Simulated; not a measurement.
## Ag2O: response to strain

Base system: Ag₂O (space group Pn-3m, No. 224).

```yaml
crystal:
  lattice:
    - [4.70672, 0.00000, 0.00000]
    - [0.00000, 4.70672, 0.00000]
    - [0.00000, 0.00000, 4.70672]
  atoms:
    - { symbol: Ag, position: [0.75000, 0.25000, 0.75000] }
    - { symbol: Ag, position: [0.25000, 0.75000, 0.75000] }
    - { symbol: Ag, position: [0.75000, 0.75000, 0.25000] }
    - { symbol: Ag, position: [0.25000, 0.25000, 0.25000] }
    - { symbol: O, position: [0.00000, 0.00000, 0.00000] }
    - { symbol: O, position: [0.50000, 0.50000, 0.50000] }
```

Cartesian axes are those of the cell as printed.

Strains are applied to the cell and any free atomic positions relax; under biaxial strain the out-of-plane vector relaxes too.

Method: Kohn–Sham DFT with the PBEsol functional, run with PAW and 420 eV plane waves, without spin-orbit coupling.

Notes on the quantities. energy relative to the base: free energy F; pressure: mean of the normal stresses, compression positive.

| case | energy relative to the base | pressure | shortest interatomic distance |
|---|---|---|---|
| base | 0 meV/atom | 0.0 GPa | 203.8 pm |
| biaxial strain +0.50 %, plane normal [111], relaxed out of plane | 0.0 meV/atom | 0.0 GPa | 203.7 pm |
| biaxial strain +1.00 %, plane normal [111], relaxed out of plane | -0.1 meV/atom | 0.1 GPa | 203.6 pm |
| biaxial strain +1.50 %, plane normal [111], relaxed out of plane | -0.3 meV/atom | 0.1 GPa | 203.5 pm |
| biaxial strain +2.00 %, plane normal [111], relaxed out of plane | -0.4 meV/atom | 0.1 GPa | 203.4 pm |
| biaxial strain +2.50 %, plane normal [111], relaxed out of plane | -0.5 meV/atom | 0.1 GPa | 203.4 pm |

No phonon test of stability was made. No Hubbard U is applied, and correlation can decide whether such a compound is a metal. All final runs are without spin polarisation.
